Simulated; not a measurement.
CdF2: energy against strain

CdF2 (fluorite, Fm-3m, 13.725 Å³/atom at rest) under an equal strain ε in the (001) plane with the normal axis free, as in a coherent film. PBE in a plane-wave DFT program (PAW, default set), 420 eV, 10×10×10 Γ-centred mesh, Fermi-Dirac smearing 0.05 eV; ions are relaxed within the symmetry of each cell.

Here s stands for strain and y for E less E0.

| strain (%) | E less E0 (meV/atom) |
|---|---|
| -3.00 | ? |
| -1.50 | 3.58 |
| -1.00 | 1.57 |
| -0.50 | 0.40 |
| 0.00 | 0.00 |
| 0.50 | 0.40 |
| 1.00 | 1.55 |
| 1.50 | 3.43 |

Problem. Using a parabola, estimate the missing y at s = -3.00 from the other rows, showing the fit.

Solution. Least squares gives y = 0.007 - 0.0350·s + 1.5548·s². Residuals (row less fit): 0.022, -0.027, -0.013, -0.007, 0.022, 0.023, -0.023; standard error 0.027 (degrees of freedom: 4). Twice the quadratic coefficient over the volume, 2 × 1.5548 meV × 10⁴ × 0.1602 / 13.725 Å³, is twice the biaxial elastic modulus of this plane = 363 ± 3 GPa. At the withheld row, y = 0.007 - 0.0350 × (-3.0) + 1.5548 × (-3.0)² = 14.105 meV/atom. The calculation gives 14.47 meV/atom, 0.365 meV/atom above the prediction (2.5 % of the range of y in the table). The row lies outside the fitted rows, so this is an extrapolation. From the scatter of the fitted rows alone, a prediction at this place has a standard error of 0.104 meV/atom, so the miss is 3.5 times that.

One order more, fitted to all 13 runs of the series, follows each within 0.02, so the miss is the next term of a smooth law. Rows are the converged runs of the series near zero and its far end; series whose fitted rows scatter by over a few per cent of the range, as at a crossing or softening among them, aren't shown in this form. Most that stay on the fit to the last digits aren't either.
